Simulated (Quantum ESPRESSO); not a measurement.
# Refining one setting for Be (P-1, 2 atoms in the cell)

```xyz
2
Lattice="2.2648 0.0000 0.0000 -1.1324 1.9614 0.0000 0.0000 0.0000 3.5741" Properties=species:S:1:pos:R:3 pbc="T T T"
Be    -0.0368     1.2685     2.6730
Be     1.1692     0.6928     0.9011
```

Method of the run: LDA (PZ), PSlibrary ultrasoft (LDA) pseudopotentials (plane waves; Quantum ESPRESSO 7.5).

The starting cell comes from a database of computed structures (which also holds hypothetical and non-ambient phases and stackings), without a prior relaxation at this level. Its atoms were displaced at random from the sites of space group no. 194. In the base run, with a pressure of about -5 GPa the cell is away from its equilibrium volume at this level.

Held fixed: ecutwfc = 40 Ry; ecutrho = 240 Ry; occupations = smearing; smearing = methfessel-paxton; degauss = 0.019992 Ry; potentials = {Be: Be.pz-n-rrkjus_psl.1.0.0.UPF}; K_POINTS = automatic 17 17 9 0 0 0; conv_thr = 1e-10 Ry; mixing_beta = 0.7.

ΔF is the free energy per atom less that of the last row (34).

The series runs over nbnd = 2; 3; 4; 6; 10; 18; 34.

Q: From which setting on does the largest force stay within 0.005 eV/Å of the last one?

A: From nbnd = 3 on; the one before it is off by 0.0087 eV/Å. The value it settles on is 0.418 eV/Å at this level of theory and with the other settings as held.

Q: From which setting on does the energy stay within 0.5 meV/atom of the last one?

A: From nbnd = 3 on; the one before it is off by 9.9 meV/atom.

```
nbnd  ΔF (meV/atom)  pressure (GPa)  largest force (eV/Å)  bands  iterations
----  -------------  --------------  --------------------  -----  ----------
2               9.9           -4.78                 0.409      2          32
3              0.00           -4.84                 0.418      3          11
4              0.00           -4.84                 0.418      4           8
6              0.00           -4.84                 0.418      6           8
10             0.00           -4.84                 0.418     10           7
18             0.00           -4.84                 0.418     18           6
34             0.00           -4.84                 0.418     34           5
```
